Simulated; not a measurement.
A free linear chain of Pb atoms, stretched and compressed along its axis from its relaxed period of 5.819 Å, which holds two evenly spaced atoms, atoms relaxed at each length.

Calculation: PBE (plane waves to 420 eV, PAW). Mesh 1×1×52. No spin polarisation, so a magnetic state wasn't tested. One-dimensional cell, images about 11 Å apart. A hypothetical model. It keeps the symmetry and period of its start, so it need not be a minimum against all distortions. Pairing along the axis, which can open a gap, is among the distortions not tried. Values not marked SOC lack spin–orbit coupling. Buckling under compression is shut out by symmetry and the short period. Energies are free energies at a Fermi–Dirac width of 0.02 eV, from the unstrained cell.

```tsv
strain (%)	energy (meV a period)	axial force (nN)
-3.0	+34	-0.74
-1.5	+6	-0.26
0.0	0	0.00
+1.5	+9	+0.35
+3.0	+35	+0.57
```

The slope of the force at zero strain is roughly 20 nN. The force changes unevenly from step to step, probably because the mesh is coarse for so narrow a smearing, so small differences between stretching and compression shouldn't be read as physical.
